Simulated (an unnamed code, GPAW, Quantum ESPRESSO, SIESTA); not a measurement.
**Code comparison for AuBr (I4_1/amd, 8 atoms in the cell)**

Self-consistent single point.

```xyz
8
Lattice="-3.5847 3.5847 4.5839 3.5847 -3.5847 4.5839 3.5847 3.5847 -4.5839" Properties=species:S:1:pos:R:3 pbc="T T T"
Au     1.7923     3.5847     3.4380
Au     0.0000     1.7923     1.1460
Au    -1.7923     3.5847     3.4380
Au     0.0000     5.3770     1.1460
Br     3.5847     0.0000     4.1011
Br     0.0000     0.0000     6.3930
Br     0.0000     0.0000     2.7748
Br     3.5847     0.0000     0.4829
```

Shared settings, as the unnamed code writes them: kpoints.mp_grid.grid = 7 7 7; scf.occupations.method = fixed. Potentials and cutoffs stand in the table.

```csv
code,model,pressure (GPa),largest force (eV/Å),gap on the mesh (eV),cutoff
unnamed code,"PBEsol, PAW files made with PBE",-1.34,0.197,1.929,default
GPAW,"PBEsol, GPAW PAW datasets PBEsol (made by gpaw-setup)",-0.23,0.126,1.933,600 eV
SIESTA,"GGA PBEsol, numerical atomic orbitals TZP, PseudoDojo PBEsol standard norm-conserving potentials (rewritten from UPF to PSML)",-3.28,0.239,1.949,grid 400 Ry
Quantum ESPRESSO,"PBEsol, PseudoDojo standard norm-conserving (PBESOL) pseudopotentials",-1.36,0.204,1.927,80 Ry
```

Gaps are read on the mesh.

On the unnamed code's run: spin-orbit coupling is off.

The spread over the programs that give each value: pressure within 3.05 GPa; largest force within 0.113 eV/Å; gap on the mesh within 0.022 eV.

SIESTA uses small atom-centred bases, whose incompleteness enters pressures, forces and empty levels differently from a plane-wave cutoff. The unnamed code's pressure is given at a fixed set of plane waves, as the other plane-wave codes print theirs. In the pressure, GPAW (by 1.10) and SIESTA (by 1.94) lie more than 1 GPa from the median of the plane-wave programs. In the force vectors, GPAW (by 0.323) and SIESTA (by 0.436) lie more than 0.08 eV/Å from the median of the plane-wave programs. Their forces on Br point the opposite way along z to those of the unnamed code and Quantum ESPRESSO, so the largest forces, which are magnitudes, look closer than the forces are.

On the base mesh (3 3 3) the same programs gave: the unnamed code pressure -1.31 GPa, gap on the mesh 1.927 eV; Quantum ESPRESSO pressure -1.33 GPa, gap on the mesh 1.925 eV; GPAW pressure -0.21 GPa, gap on the mesh 1.932 eV; SIESTA pressure -3.25 GPa, gap on the mesh 1.948 eV.

The starting cell comes from a database of computed structures (which also holds hypothetical and non-ambient phases and stackings), without a prior relaxation at this level.

Left out of this page: CP2K (on another mesh).

Keys are those of the unnamed code.
